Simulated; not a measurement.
Step 8 of a relaxation of a melt-quenched model of amorphous Si36O84 on silicon (001). It is a model cell: composition and starting density were chosen by hand.

```
O21Si23
1.0
   10.93973     0.00000     0.00000
    0.00000    10.93973     0.00000
    0.00000     0.00000    24.89707
Si O
92 84
Direct
  0.01297   0.96466   0.00623
  0.20793   0.25556   0.02556
  0.06952   0.42178   0.03801
  0.19370   0.80338   0.03803
  0.50648   0.01018   0.00960
  0.67794   0.27216   0.99566
  0.48813   0.47285   0.01528
  0.76998   0.71297   0.01203
  0.11264   0.10260   0.07197
  0.36473   0.36085   0.07337
  0.13724   0.61239   0.07410
  0.38411   0.87144   0.06225
  0.62352   0.13561   0.06583
  0.86682   0.46279   0.04140
  0.61361   0.61654   0.06149
  0.87788   0.86166   0.06396
  0.00575   0.26044   0.11875
  0.25782   0.99269   0.12007
  0.00095   0.74138   0.12250
  0.26148   0.49801   0.13027
  0.50007   0.24330   0.12522
  0.75899   0.00378   0.11635
  0.50351   0.74304   0.11804
  0.75120   0.51073   0.11939
  0.13205   0.37046   0.17961
  0.38336   0.10823   0.17870
  0.13076   0.87109   0.17417
  0.38764   0.62499   0.18081
  0.62844   0.37884   0.17247
  0.88077   0.13171   0.17588
  0.63707   0.86584   0.16816
  0.87645   0.62501   0.17980
  0.00686   0.99665   0.23178
  0.25712   0.23680   0.22943
  0.01300   0.51020   0.23366
  0.26006   0.75824   0.23039
  0.51240   0.97269   0.22761
  0.75944   0.26948   0.22804
  0.50729   0.49132   0.23387
  0.75462   0.75360   0.23326
  0.13538   0.11762   0.28945
  0.38936   0.34367   0.28645
  0.13074   0.65040   0.28606
  0.38504   0.87112   0.28914
  0.65600   0.16424   0.29549
  0.87811   0.39387   0.28540
  0.62570   0.62639   0.28484
  0.88291   0.87480   0.28979
  0.98519   0.24564   0.33160
  0.30866   0.03983   0.33828
  0.01326   0.76612   0.34947
  0.24963   0.53907   0.34360
  0.47163   0.19141   0.34452
  0.79710   0.99360   0.35750
  0.48103   0.71447   0.34163
  0.72966   0.49045   0.33765
  0.14210   0.08230   0.74179
  0.43155   0.22521   0.56269
  0.73423   0.49197   0.68575
  0.57467   0.12424   0.45847
  0.67217   0.56949   0.56833
  0.35253   0.92361   0.44731
  0.88003   0.12003   0.71737
  0.63041   0.85035   0.43093
  0.88290   0.57930   0.87818
  0.27434   0.36111   0.86201
  0.82322   0.36340   0.77247
  0.84378   0.11559   0.92722
  0.26130   0.93360   0.83666
  0.06239   0.58204   0.43200
  0.69383   0.90837   0.71669
  0.03002   0.07113   0.62534
  0.35478   0.86612   0.55955
  0.71178   0.68390   0.77907
  0.94453   0.33841   0.45229
  0.68933   0.88740   0.92729
  0.49534   0.77357   0.84783
  0.70516   0.44265   0.46285
  0.99006   0.33013   0.86762
  0.49336   0.07777   0.73005
  0.52792   0.29751   0.66996
  0.33695   0.27518   0.75432
  0.09959   0.77565   0.90999
  0.32852   0.60721   0.92347
  0.45438   0.45926   0.51284
  0.87376   0.95508   0.54959
  0.28261   0.67471   0.48608
  0.29836   0.03569   0.64118
  0.98943   0.94195   0.44439
  0.03050   0.13921   0.51755
  0.63524   0.84658   0.59542
  0.32979   0.14439   0.92349
  0.15541   0.83986   0.85599
  0.99613   0.67834   0.88993
  0.06280   0.86094   0.39909
  0.66928   0.92999   0.37293
  0.94382   0.16232   0.65957
  0.49730   0.88258   0.57659
  0.49066   0.14336   0.51612
  0.39209   0.32404   0.69721
  0.79805   0.35363   0.00884
  0.17114   0.51496   0.39861
  0.27606   0.40026   0.32381
  0.32067   0.77732   0.44103
  0.42655   0.16268   0.77562
  0.71857   0.19123   0.94338
  0.57165   0.70145   0.80171
  0.72019   0.50518   0.40333
  0.85578   0.42884   0.71101
  0.69939   0.60741   0.72371
  0.96681   0.94479   0.60377
  0.22647   0.19509   0.96485
  0.26805   0.49245   0.89179
  0.27997   0.00254   0.40232
  0.43787   0.08238   0.95958
  0.13932   0.29830   0.86358
  0.75542   0.76099   0.94831
  0.99853   0.06969   0.75241
  0.79488   0.00772   0.69949
  0.74566   0.52368   0.62173
  0.56104   0.40826   0.47165
  0.88635   0.01441   0.40966
  0.39849   0.55852   0.97681
  0.21615   0.70273   0.93994
  0.74480   0.52867   0.51372
  0.61540   0.40366   0.69017
  0.38028   0.60566   0.35477
  0.28000   0.04085   0.88137
  0.62762   0.03774   0.26085
  0.58982   0.85819   0.88116
  0.52969   0.28364   0.60523
  0.78750   0.98563   0.90338
  0.77700   0.13734   0.33697
  0.42948   0.67227   0.88574
  0.31454   0.95451   0.50969
  0.57557   0.16507   0.69189
  0.80840   0.63714   0.82497
  0.48725   0.19998   0.41052
  0.49934   0.95438   0.44262
  0.92040   0.19794   0.88369
  0.38801   0.86154   0.82354
  0.58010   0.96902   0.75101
  0.31473   0.72685   0.54614
  0.13436   0.65476   0.48006
  0.98768   0.27457   0.39559
  0.95861   0.35780   0.80382
  0.96933   0.65436   0.39091
  0.33791   0.14551   0.60194
  0.79760   0.32371   0.46180
  0.03133   0.27826   0.49797
  0.15321   0.04968   0.67066
  0.52891   0.52566   0.56242
  0.97256   0.48184   0.45767
  0.73473   0.93996   0.56931
  0.21591   0.98775   0.77835
  0.32151   0.37989   0.79970
  0.36915   0.34698   0.53539
  0.80540   0.21732   0.75148
  0.86083   0.59252   0.00472
  0.27390   0.90799   0.61136
  0.61721   0.93094   0.98133
  0.36290   0.55051   0.48062
  0.08077   0.04498   0.47171
  0.67215   0.71620   0.57137
  0.20065   0.21722   0.74215
  0.64103   0.84940   0.66097
  0.93009   0.08080   0.97850
  0.37244   0.26585   0.88985
  0.92620   0.87445   0.49813
  0.04632   0.88460   0.94832
  0.54837   0.74122   0.39865
  0.38292   0.01930   0.69310
  0.56571   0.36796   0.98032
  0.88918   0.09928   0.53197
  0.76170   0.81621   0.75764
  0.10244   0.13433   0.57563
```

Method: PBE, scalar-relativistic without spin-orbit coupling (plane waves to 420 eV, PAW). Sampling: the zone centre alone; Fermi-Dirac width 0.05 eV; no spin polarisation.

**Question.** What forces act on the atoms?

**Answer.** 
| atom | Fx | Fy | Fz |
|---|---|---|---|
| Si1 | 0.02 | -0.05 | -0.04 |
| Si2 | -0.06 | 0.06 | -0.07 |
| Si3 | -0.25 | -0.22 | 0.42 |
| Si4 | -0.08 | -0.15 | -0.11 |
| Si5 | 0.01 | -0.06 | -0.01 |
| Si6 | 0.05 | 0.03 | -0.01 |
| Si7 | 0.00 | 0.00 | 0.00 |
| Si8 | -0.03 | 0.10 | -0.01 |
| Si9 | 0.08 | -0.05 | 0.00 |
| Si10 | 0.00 | -0.02 | 0.02 |
| Si11 | 0.02 | -0.01 | 0.06 |
| Si12 | 0.03 | 0.03 | 0.08 |
| Si13 | 0.00 | 0.01 | 0.02 |
| Si14 | 0.12 | 0.14 | -0.22 |
| Si15 | 0.02 | 0.02 | 0.03 |
| Si16 | -0.02 | -0.01 | 0.00 |
| Si17 | 0.19 | 0.03 | 0.00 |
| Si18 | 0.03 | -0.02 | -0.01 |
| Si19 | -0.01 | 0.04 | 0.05 |
| Si20 | 0.05 | 0.04 | 0.03 |
| Si21 | -0.02 | 0.00 | 0.01 |
| Si22 | 0.01 | 0.01 | -0.01 |
| Si23 | -0.02 | 0.01 | 0.02 |
| Si24 | 0.00 | 0.00 | 0.01 |
| Si25 | 0.05 | -0.04 | 0.05 |
| Si26 | -0.02 | 0.01 | -0.01 |
| Si27 | -0.01 | 0.03 | 0.01 |
| Si28 | 0.02 | 0.00 | 0.02 |
| Si29 | 0.01 | 0.04 | -0.01 |
| Si30 | -0.04 | 0.04 | -0.03 |
| Si31 | 0.00 | 0.00 | 0.01 |
| Si32 | -0.03 | 0.02 | 0.00 |
| Si33 | -0.02 | -0.01 | -0.01 |
| Si34 | 0.02 | 0.02 | 0.03 |
| Si35 | -0.01 | -0.02 | 0.01 |
| Si36 | 0.01 | 0.00 | 0.01 |
| Si37 | 0.02 | 0.03 | 0.02 |
| Si38 | 0.01 | 0.01 | -0.02 |
| Si39 | 0.00 | -0.02 | 0.02 |
| Si40 | 0.02 | 0.01 | 0.01 |
| Si41 | 0.01 | 0.02 | 0.01 |
| Si42 | 0.00 | -0.01 | 0.01 |
| Si43 | 0.01 | 0.01 | -0.02 |
| Si44 | 0.00 | 0.01 | -0.01 |
| Si45 | -0.03 | 0.08 | 0.05 |
| Si46 | 0.03 | 0.04 | -0.01 |
| Si47 | 0.05 | 0.02 | 0.01 |
| Si48 | -0.01 | 0.01 | -0.01 |
| Si49 | -0.05 | 0.03 | 0.03 |
| Si50 | -0.03 | -0.01 | 0.05 |
| Si51 | -0.01 | 0.00 | 0.03 |
| Si52 | 0.02 | -0.06 | 0.04 |
| Si53 | 0.02 | 0.06 | 0.04 |
| Si54 | -0.02 | -0.01 | -0.05 |
| Si55 | 0.04 | 0.00 | 0.02 |
| Si56 | -0.19 | -0.20 | -0.01 |
| Si57 | 0.03 | 0.01 | -0.06 |
| Si58 | -0.02 | 0.01 | -0.03 |
| Si59 | -0.04 | 0.03 | 0.01 |
| Si60 | 0.01 | -0.01 | -0.01 |
| Si61 | 0.02 | 0.00 | -0.07 |
| Si62 | 0.02 | 0.00 | -0.02 |
| Si63 | -0.04 | 0.04 | 0.02 |
| Si64 | 0.05 | -0.05 | 0.06 |
| Si65 | 0.08 | -0.04 | -0.09 |
| Si66 | 0.07 | -0.15 | 0.02 |
| Si67 | -0.17 | 0.06 | 0.03 |
| Si68 | -0.16 | -0.08 | -0.06 |
| Si69 | 0.05 | 0.05 | -0.04 |
| Si70 | -0.02 | -0.07 | -0.05 |
| Si71 | 0.05 | -0.01 | -0.05 |
| Si72 | 0.00 | 0.00 | -0.01 |
| Si73 | 0.02 | -0.03 | 0.01 |
| Si74 | -0.02 | -0.02 | 0.02 |
| Si75 | -0.07 | -0.02 | 0.00 |
| Si76 | -0.01 | -0.05 | 0.00 |
| Si77 | -0.05 | -0.04 | -0.13 |
| Si78 | 0.00 | 0.02 | -0.05 |
| Si79 | -0.10 | -0.14 | -0.36 |
| Si80 | 0.02 | 0.03 | -0.01 |
| Si81 | 0.02 | -0.01 | -0.01 |
| Si82 | 0.03 | -0.01 | -0.04 |
| Si83 | -0.19 | 0.27 | -0.10 |
| Si84 | 0.01 | -0.10 | 0.04 |
| Si85 | 0.03 | 0.01 | -0.05 |
| Si86 | -0.01 | -0.01 | -0.03 |
| Si87 | -0.01 | -0.05 | 0.00 |
| Si88 | 0.03 | 0.01 | -0.02 |
| Si89 | -0.01 | 0.02 | -0.01 |
| Si90 | -0.04 | 0.01 | -0.02 |
| Si91 | -0.01 | 0.02 | -0.03 |
| Si92 | 0.16 | -0.11 | 0.05 |
| O93 | 0.06 | -0.10 | 0.05 |
| O94 | 0.00 | -0.10 | 0.10 |
| O95 | 0.00 | -0.01 | -0.03 |
| O96 | 0.01 | 0.07 | -0.01 |
| O97 | 0.01 | 0.01 | 0.00 |
| O98 | 0.03 | 0.02 | -0.03 |
| O99 | -0.02 | 0.01 | 0.05 |
| O100 | -0.01 | -0.01 | 0.01 |
| O101 | -0.06 | -0.02 | -0.03 |
| O102 | 0.00 | 0.08 | -0.01 |
| O103 | 0.02 | 0.06 | 0.03 |
| O104 | 0.00 | 0.02 | 0.02 |
| O105 | -0.01 | -0.01 | 0.00 |
| O106 | 0.06 | 0.02 | 0.05 |
| O107 | 0.08 | -0.11 | 0.07 |
| O108 | 0.10 | 0.10 | 0.04 |
| O109 | 0.04 | 0.00 | -0.03 |
| O110 | 0.01 | 0.08 | -0.05 |
| O111 | 0.00 | 0.00 | 0.01 |
| O112 | -0.04 | 0.05 | -0.07 |
| O113 | 0.01 | 0.05 | -0.09 |
| O114 | 0.05 | 0.01 | -0.05 |
| O115 | -0.04 | 0.07 | 0.02 |
| O116 | -0.09 | 0.21 | 0.17 |
| O117 | 0.01 | -0.08 | -0.01 |
| O118 | 0.02 | 0.02 | -0.01 |
| O119 | 0.03 | -0.06 | 0.00 |
| O120 | 0.01 | -0.05 | 0.00 |
| O121 | -0.02 | -0.05 | 0.03 |
| O122 | -0.02 | -0.03 | 0.05 |
| O123 | -0.03 | -0.03 | -0.01 |
| O124 | 0.01 | 0.00 | 0.01 |
| O125 | -0.04 | 0.02 | 0.01 |
| O126 | -0.04 | 0.02 | 0.03 |
| O127 | 0.00 | -0.02 | -0.02 |
| O128 | -0.07 | -0.02 | 0.00 |
| O129 | 0.00 | -0.04 | -0.04 |
| O130 | 0.04 | 0.03 | -0.05 |
| O131 | 0.05 | -0.01 | 0.01 |
| O132 | 0.07 | 0.07 | -0.02 |
| O133 | 0.08 | 0.02 | -0.03 |
| O134 | -0.02 | 0.10 | 0.09 |
| O135 | 0.01 | -0.01 | 0.02 |
| O136 | -0.02 | -0.02 | -0.01 |
| O137 | 0.04 | -0.02 | 0.01 |
| O138 | 0.00 | -0.02 | -0.09 |
| O139 | -0.11 | 0.07 | -0.01 |
| O140 | 0.07 | 0.19 | 0.15 |
| O141 | 0.00 | 0.05 | 0.01 |
| O142 | 0.00 | -0.03 | 0.01 |
| O143 | 0.00 | 0.02 | 0.00 |
| O144 | -0.02 | 0.00 | 0.02 |
| O145 | 0.03 | 0.02 | -0.07 |
| O146 | 0.18 | -0.06 | -0.03 |
| O147 | 0.03 | 0.02 | -0.01 |
| O148 | 0.01 | -0.02 | 0.03 |
| O149 | 0.03 | -0.03 | 0.04 |
| O150 | -0.02 | 0.02 | 0.01 |
| O151 | 0.01 | -0.01 | 0.01 |
| O152 | -0.02 | 0.02 | 0.04 |
| O153 | 0.04 | 0.02 | 0.01 |
| O154 | 0.02 | -0.01 | 0.03 |
| O155 | -0.06 | -0.06 | 0.05 |
| O156 | -0.02 | 0.02 | 0.02 |
| O157 | 0.00 | -0.01 | -0.01 |
| O158 | -0.03 | -0.07 | -0.03 |
| O159 | 0.01 | -0.08 | 0.01 |
| O160 | -0.02 | 0.02 | -0.01 |
| O161 | -0.01 | 0.04 | 0.03 |
| O162 | 0.00 | 0.01 | -0.01 |
| O163 | 0.01 | 0.00 | 0.01 |
| O164 | 0.01 | -0.02 | 0.09 |
| O165 | -0.01 | 0.01 | 0.04 |
| O166 | -0.04 | 0.02 | 0.02 |
| O167 | 0.02 | -0.04 | -0.09 |
| O168 | -0.08 | 0.03 | -0.07 |
| O169 | -0.01 | 0.02 | 0.01 |
| O170 | 0.03 | -0.14 | 0.03 |
| O171 | -0.04 | -0.01 | -0.03 |
| O172 | -0.01 | 0.00 | 0.02 |
| O173 | 0.00 | 0.03 | -0.04 |
| O174 | 0.02 | -0.01 | 0.02 |
| O175 | -0.03 | 0.00 | 0.08 |
| O176 | 0.00 | -0.01 | 0.01 |
(forces in eV/Å)
